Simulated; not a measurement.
Subject: the surface energy of the Mo(110) slab, the mean of its two faces. Reaction: 5 Mo (bcc) → cell A.

Cell A: a slab of Mo (bcc, Im-3m) cut along (110), 5 atoms, rhombic cell of 2.74 Å (7.1 Å²), symmetry Cmmm, 8.7 Å thick under 16 Å of vacuum, in-plane vectors held at the crystal's; planes from bottom to top: Mo × 5; all atoms within 0.5 Å of the crystal's sites, so no reconstruction; spin state with PBE: run without spin, k-point mesh 18×18×1.
```yaml
crystal:
  lattice:
    - [2.73758, 0.00000, 0.00000]
    - [0.91253, 2.58102, 0.00000]
    - [0.00000, 0.00000, 24.94090]
  atoms:
    - { symbol: Mo, position: [0.00000, 0.00000, 0.32467] }
    - { symbol: Mo, position: [0.50000, 0.50000, 0.40992] }
    - { symbol: Mo, position: [0.00000, 0.00000, 0.50000] }
    - { symbol: Mo, position: [0.50000, 0.50000, 0.59008] }
    - { symbol: Mo, position: [0.00000, 0.00000, 0.67533] }
```

Reference: Mo (bcc, Im-3m), 1 atom in the cell, a perfect crystal on lattice vectors that match the other cells'; spin state with PBE: run without spin, k-point mesh 18×18×20 on the run's own vectors.

Computed with an electronic-structure code (plane waves, PAW), the program's default PAW set, cutoff 420 eV, 500 eV for r2SCAN. The structures are at rest with PBE, within the held lattices; other levels are single points on them. Neutral cells; Fermi-Dirac smearing of at most 0.10 eV in the solids, energies taken to zero width. The lattices are those relaxed with PBE, so at other levels the solids can be strained, which adds to the spread. A dispersion term (D3(BJ), or D4 for r2SCAN) was computed beside these levels and is taken off wherever the name lacks it. Nuclei at rest; no vibrational terms. Cells are local rest points, mostly with their start's symmetry. Values are for these cell sizes.

Q: Give the value at the level r2SCAN.

A: 3.02 J/m², for 5 Mo (bcc) → cell A.

Q: What do PBE+D3(BJ) and r2SCAN+D4 give, and how wide is the spread of these two and r2SCAN?

A: 
```json
[
 {"Level": "PBE+D3(BJ)", "value (J/m²)": "3.64", "less r2SCAN": "0.62"},
 {"Level": "r2SCAN+D4", "value (J/m²)": "3.26", "less r2SCAN": "0.24"}
]
```

These three levels, which leave out PBE without dispersion, span 0.62 J/m², from r2SCAN (3.02) to PBE+D3(BJ) (3.64).

The program is an electronic-structure code.
